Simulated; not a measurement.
## CaC₂ (C2/m, No. 12; structure not from a measured cell)

Computed with PBE (plane waves, PAW).

Run with plane-wave cutoff 500 eV, scalar-relativistic PAW data made under PBE.

Cell: relaxed at this level.

- volume per atom = 16.34 Å³/atom

Note: the relaxation could not lower the start's symmetry, so the cell can be a saddle point above a distorted one.

Cost on a shared machine: very roughly 80 core-seconds.

The program is a first-principles code.
